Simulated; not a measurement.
System: cubic perovskite BaHfO3. Method: B3LYP (VWN-RPA form) (PAW).

Settings: plane-wave cutoff 460 eV, 6×6×6 k mesh, Fermi–Dirac smearing 0.01 eV, scalar-relativistic PAW data made under PBE.

Cell (measured lattice):

```xyz
5
Lattice="4.1710 0.0000 0.0000 0.0000 4.1710 0.0000 0.0000 0.0000 4.1710" Properties=species:S:1:pos:R:3 pbc="T T T"
Ba     0.0000     0.0000     0.0000
Hf     2.0855     2.0855     2.0855
O      2.0855     0.0000     2.0855
O      0.0000     2.0855     2.0855
O      2.0855     2.0855     0.0000
```

### Question
What does this level give for the band gap and smallest direct gap on the k points sampled?

### Answer

- band gap: 5.56 eV (on the SCF k mesh)
- smallest direct gap on the k points sampled: 5.70 eV

Note: cell and atoms aren't relaxed at this level (pressure 5.1 GPa).

Spin–orbit coupling is not included.

Static lattice: no zero-point or thermal effects.
